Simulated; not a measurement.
Base system: Mg in the hcp (Mg type) structure (space group P6_3/mmc, No. 194; a = 3.1745 Å, c = 5.1850 Å). Axes: x lies along a and z along c of the hexagonal cell.

The values are results of r2SCAN (PAW; 500 eV plane waves; no spin-orbit coupling), earlier PAW set, not measurements.

Before the change:

* **Band gap**: zero
* **Shortest interatomic distance**: 317.5 pm

One thing is altered: a free-standing slab of 2 layers (2 atoms, 1 a layer) is cut normal to the z axis, with 15 Å of vacuum and the in-plane cell held at bulk.

Q: Estimate the effect on the excess energy per area of both faces.

A: The excess energy per area of both faces (slab less bulk energy over the cell's area: twice a surface energy) is 1.30 J/m² (uncertain by up to 0.04 J/m²).

Q: How does this affect the band gap?

A: The band gap is still zero.

Q: What happens to the shortest interatomic distance?

A: The shortest interatomic distance is still 317.5 pm.

The excess energy carries the mismatch between the slab's and the bulk's meshes. Whether these cells are dynamically stable was not tested.
